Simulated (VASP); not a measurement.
# KCl: band gap against strain

KCl (rock salt, Fm-3m, 32.522 Å³/atom and stress up to 0.02 GPa in the relaxed cell, cube axes along x, y and z) under a strain ε along a cube axis (axis z), the other axes held. PBE in VASP (plane waves, PAW), 480 eV, 8×8×8 Γ-centred mesh, Gaussian smearing 0.05 eV; ions are relaxed, or left where forces stay under 0.02 eV/Å, within the symmetry of each cell. Gaps are the smallest on the run's k-mesh, which can miss an edge that lies off it, without spin-orbit coupling; in all rows the valence edge lies at Γ and the conduction edge at Γ.

Here s stands for strain and Eg for gap.

| strain (%) | gap (eV) |
|---|---|
| -3.00 | ? |
| -1.50 | 5.085 |
| -1.00 | 5.070 |
| -0.50 | 5.056 |
| 0.00 | 5.041 |

Task: Fit Eg against s with a straight line, and predict the withheld value at s = -3.00.

Result: Means: s -0.75000, Eg 5.0630. About the means, the sum of products is -0.036500 and the sum of squares of s is 1.2500; the slope is their ratio. Least squares gives Eg = 5.0411 - 0.02920·s. Residuals (row less fit): 0.0001, -0.0003, 0.0003, -0.0001; standard error 0.0003 (degrees of freedom: 2). Over these rows the gap moves by -2.92 ± 0.03 eV per unit strain. At the withheld row, Eg = 5.0411 - 0.02920 × (-3.0) = 5.1287 eV. The calculation gives 5.126 eV, 0.0027 eV below the prediction (3.2 % of the range of Eg, the withheld value included). The row lies outside the fitted rows, so this is an extrapolation. The scatter of the fitted rows lies at the last printed digit.

Rows are the converged runs of the series near zero and its far end, less any whose ions stayed unrelaxed beside relaxed ones; series whose fitted rows scatter by over a few per cent of the range, as at a crossing or softening among them, aren't shown in this form. Most that stay on the fit to the last digits aren't either.
